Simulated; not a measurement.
Structure of molten Si₂₄O₅₁Y₂ (periodic cell): The frame is taken from the liquid, at a set temperature of 3500 K (mean kinetic temperature of the stretch 3465 K), run with the CHGNet potential and a short-range wall. O atoms were pushed apart under 1.9 Å during the dynamics, to hinder bonds among them. The volume is set by the preparation, not predicted. It is a model cell: composition and starting density were chosen by hand, and all elements were melted together. Levels lie close to the Fermi energy in this frame, and no moments were tried. The stretch lasted under a few ps.

```
Y2O51Si24
1.0
   10.51372     0.00000     0.00000
    0.00000    10.51372     0.00000
    0.00000     0.00000    10.51372
Si O Y
24 51 2
Direct
  0.12061   0.61679   0.70935
  0.67400   0.35677   0.95432
  0.93981   0.41178   0.93151
  0.25654   0.56695   0.97872
  0.21831   0.09020   0.29581
  0.79710   0.62287   0.01322
  0.36175   0.07296   0.05175
  0.19989   0.50508   0.45202
  0.00532   0.88339   0.21674
  0.82645   0.43598   0.36986
  0.59617   0.97156   0.88062
  0.96011   0.00849   0.98316
  0.44841   0.43199   0.82083
  0.31196   0.67019   0.26368
  0.39355   0.99461   0.77808
  0.22247   0.33450   0.92429
  0.00146   0.37696   0.57749
  0.83114   0.70166   0.25785
  0.63688   0.27950   0.21366
  0.98883   0.16754   0.22777
  0.86270   0.62123   0.75093
  0.59503   0.56757   0.58854
  0.07323   0.15970   0.77793
  0.46985   0.43741   0.37085
  0.97464   0.74547   0.17984
  0.18432   0.62774   0.57339
  0.69685   0.11909   0.22921
  0.99926   0.69529   0.69270
  0.01147   0.21527   0.65539
  0.11818   0.19254   0.35019
  0.14420   0.96178   0.30273
  0.68847   0.50814   0.00300
  0.72225   0.96399   0.82772
  0.19184   0.44718   0.01137
  0.32513   0.06969   0.19406
  0.34673   0.42389   0.51184
  0.09984   0.45929   0.69834
  0.51367   0.47608   0.67936
  0.86576   0.69573   0.90809
  0.90290   0.51623   0.04305
  0.70731   0.40549   0.26259
  0.41997   0.78834   0.27637
  0.50053   0.67822   0.51988
  0.85076   0.41106   0.51131
  0.23767   0.68815   0.11738
  0.75766   0.60626   0.64336
  0.22017   0.19142   0.78711
  0.48231   0.32318   0.26738
  0.03641   0.17624   0.08703
  0.36683   0.94996   0.64735
  0.52451   0.07678   0.78078
  0.06328   0.41615   0.43091
  0.38058   0.51415   0.26488
  0.61414   0.27697   0.05989
  0.29146   0.23298   0.03392
  0.72226   0.69323   0.13771
  0.40619   0.52845   0.95944
  0.80665   0.03453   0.00465
  0.91753   0.02915   0.24486
  0.91254   0.49125   0.81706
  0.59463   0.46632   0.45349
  0.32372   0.01349   0.92525
  0.77092   0.78798   0.36735
  0.06481   0.30136   0.90165
  0.30830   0.39999   0.81961
  0.56134   0.31714   0.85167
  0.50201   0.00134   0.05540
  0.90967   0.55953   0.30752
  0.50634   0.86517   0.83364
  0.89394   0.26676   0.31630
  0.03376   0.92286   0.07116
  0.19380   0.63642   0.36197
  0.81933   0.31309   0.94237
  0.19126   0.61620   0.83379
  0.02225   0.06663   0.87475
  0.65060   0.95088   0.29938
  0.35286   0.81227   0.51896
```

Level of theory: PBE, scalar-relativistic without spin-orbit coupling (plane waves to 420 eV, PAW). Sampling: the zone centre alone; Fermi-Dirac width 0.1 eV; no spin polarisation. One k-point is coarse where levels lie close to the Fermi energy, as here: forces can move by some tenths of an eV/Å on a denser mesh.

Task: What static pressure (without the ions' kinetic part) does the frame have on this sampling and cutoff?

Result: 2.94 GPa

Task: Give the DFT forces beside those of the CHGNet potential, and the mean absolute difference of the components.

Result: 
| atom | Fx | Fy | Fz | Fx CHGNet | Fy CHGNet | Fz CHGNet |
|---|---|---|---|---|---|---|
| Si1 | 0.76 | -4.12 | -2.27 | 0.67 | -4.31 | -2.36 |
| Si2 | 0.17 | 2.18 | -1.13 | 0.38 | 2.46 | -0.87 |
| Si3 | 0.44 | -4.78 | 5.29 | 0.40 | -4.12 | 4.60 |
| Si4 | 3.94 | 9.24 | 0.35 | 3.23 | 9.08 | 0.14 |
| Si5 | -0.43 | 0.81 | 0.98 | -0.56 | 0.96 | 1.23 |
| Si6 | -3.66 | -3.72 | 3.45 | -3.44 | -3.98 | 3.76 |
| Si7 | 2.59 | 4.13 | -2.03 | 1.53 | 4.44 | -1.58 |
| Si8 | 1.87 | 0.16 | 2.53 | 1.50 | 0.29 | 2.33 |
| Si9 | 2.72 | 8.27 | 0.71 | 2.57 | 7.37 | 1.32 |
| Si10 | 1.48 | -3.01 | -7.85 | 1.47 | -2.54 | -7.83 |
| Si11 | -6.39 | 3.06 | 3.88 | -6.91 | 2.82 | 3.84 |
| Si12 | -8.50 | 2.43 | 6.05 | -6.55 | 2.33 | 5.43 |
| Si13 | 5.34 | 0.84 | 1.58 | 5.43 | 0.63 | 1.29 |
| Si14 | 2.03 | -0.93 | -4.67 | 1.47 | -0.94 | -4.32 |
| Si15 | 3.52 | 1.21 | 8.68 | 3.16 | 0.48 | 8.16 |
| Si16 | 0.43 | -10.03 | -0.21 | 0.32 | -8.87 | -0.59 |
| Si17 | 1.26 | -1.15 | 1.01 | 1.11 | -0.36 | 1.11 |
| Si18 | 1.39 | -2.82 | -0.18 | 2.13 | -2.82 | -0.73 |
| Si19 | -1.60 | -3.27 | -0.71 | -1.51 | -3.22 | -0.74 |
| Si20 | -2.15 | 3.16 | 3.72 | -2.11 | 3.23 | 3.63 |
| Si21 | 2.58 | 2.75 | 2.58 | 3.00 | 2.06 | 2.13 |
| Si22 | -0.88 | 0.45 | -2.09 | -0.29 | 0.15 | -2.27 |
| Si23 | 3.95 | 5.27 | 0.46 | 3.88 | 4.70 | 0.36 |
| Si24 | -4.17 | -0.44 | 0.17 | -4.02 | -0.65 | 0.21 |
| O25 | -3.04 | -2.94 | 2.49 | -3.30 | -2.64 | 2.75 |
| O26 | 2.74 | 0.86 | -1.39 | 3.16 | 0.79 | -2.10 |
| O27 | -2.39 | 3.63 | 1.48 | -2.55 | 4.41 | 1.09 |
| O28 | -6.05 | 1.36 | 0.60 | -6.40 | 1.57 | 1.03 |
| O29 | -2.50 | 3.24 | -3.87 | -2.67 | 3.08 | -3.92 |
| O30 | 0.43 | -0.28 | -1.88 | 0.80 | -0.48 | -2.29 |
| O31 | -2.45 | -5.35 | -0.23 | -2.31 | -5.45 | -0.56 |
| O32 | -2.02 | 0.18 | -2.49 | -2.65 | -0.08 | -2.75 |
| O33 | 8.89 | -1.08 | -2.55 | 9.66 | -0.73 | -1.93 |
| O34 | -4.98 | -1.02 | 5.02 | -5.12 | -1.58 | 5.07 |
| O35 | -0.09 | -0.29 | 3.08 | -0.18 | -0.08 | 2.84 |
| O36 | -1.93 | 1.63 | -4.59 | -2.02 | 1.58 | -4.74 |
| O37 | -2.96 | -2.87 | -3.84 | -3.21 | -2.97 | -3.67 |
| O38 | -0.30 | 0.97 | 2.54 | -0.40 | 0.85 | 3.33 |
| O39 | -0.55 | 2.80 | -5.81 | -0.78 | 3.38 | -5.85 |
| O40 | 3.88 | -1.45 | 1.52 | 4.42 | -1.59 | 2.00 |
| O41 | 2.01 | 1.19 | 1.37 | 2.20 | 0.90 | 1.58 |
| O42 | -2.09 | -1.02 | 2.28 | -1.72 | -1.09 | 2.30 |
| O43 | 1.71 | -0.10 | 2.02 | 1.84 | -0.08 | 2.26 |
| O44 | 1.40 | -1.09 | 5.90 | 0.96 | -1.20 | 5.76 |
| O45 | 1.28 | -2.65 | -1.57 | 1.45 | -2.68 | -1.66 |
| O46 | -3.34 | -0.11 | -0.63 | -3.51 | 0.21 | -0.46 |
| O47 | 0.51 | -1.20 | -0.68 | 0.87 | -1.18 | -0.05 |
| O48 | 2.83 | -2.72 | 0.77 | 3.23 | -3.10 | 0.71 |
| O49 | -0.33 | -0.98 | 0.42 | -0.69 | -1.20 | 0.12 |
| O50 | -3.09 | -1.00 | -5.03 | -2.95 | -0.81 | -4.64 |
| O51 | -0.93 | 2.31 | 0.32 | -0.64 | 2.90 | 0.64 |
| O52 | 3.05 | 0.93 | 2.83 | 3.63 | 0.77 | 2.76 |
| O53 | -0.27 | 3.36 | 1.11 | -0.44 | 3.87 | 1.42 |
| O54 | -1.10 | -1.71 | 4.78 | -1.13 | -1.71 | 4.88 |
| O55 | 0.99 | -0.48 | -1.33 | 1.29 | -0.75 | -1.17 |
| O56 | 2.82 | 0.44 | 0.57 | 2.83 | 0.66 | 0.55 |
| O57 | 2.29 | 1.08 | -1.37 | 3.08 | 1.36 | -1.52 |
| O58 | 2.28 | -1.06 | 0.23 | 1.52 | -1.02 | -0.37 |
| O59 | 0.14 | -4.27 | 1.47 | -0.27 | -3.70 | 1.68 |
| O60 | -1.71 | 2.51 | -6.62 | -1.31 | 2.07 | -6.25 |
| O61 | 1.92 | 1.73 | 2.31 | 1.46 | 1.53 | 1.75 |
| O62 | -2.96 | -2.70 | -5.92 | -3.24 | -2.49 | -6.22 |
| O63 | 0.35 | 0.68 | -0.65 | 0.23 | 0.81 | -0.50 |
| O64 | -2.33 | 2.23 | -0.94 | -2.53 | 2.11 | -0.87 |
| O65 | -2.39 | -1.67 | -3.67 | -2.77 | -1.92 | -3.65 |
| O66 | -0.99 | 3.16 | -0.94 | -1.14 | 3.30 | -1.13 |
| O67 | 2.56 | 0.59 | -0.24 | 3.71 | 0.48 | -0.26 |
| O68 | -3.76 | 0.94 | 0.79 | -4.01 | 0.91 | 0.54 |
| O69 | -3.92 | -3.33 | -0.85 | -4.14 | -3.38 | -0.66 |
| O70 | 0.45 | 1.10 | -0.90 | 0.09 | 0.94 | -0.94 |
| O71 | 3.43 | -2.40 | 0.02 | 3.09 | -1.76 | -0.78 |
| O72 | 0.75 | 0.09 | -0.98 | 1.12 | -0.12 | -0.78 |
| O73 | 1.21 | -0.90 | -1.20 | 1.27 | -1.33 | -1.23 |
| O74 | 2.95 | 1.71 | 5.80 | 3.32 | 1.85 | 6.24 |
| O75 | 1.82 | -0.92 | -5.93 | 1.33 | -0.83 | -4.88 |
| Y76 | -0.60 | -0.35 | -1.89 | -0.56 | -1.08 | -1.56 |
| Y77 | -0.29 | -2.48 | -2.04 | -0.79 | -2.50 | -2.15 |
(forces in eV/Å)
Mean absolute difference 0.297 eV/Å against an r.m.s. DFT component of 2.96 eV/Å.
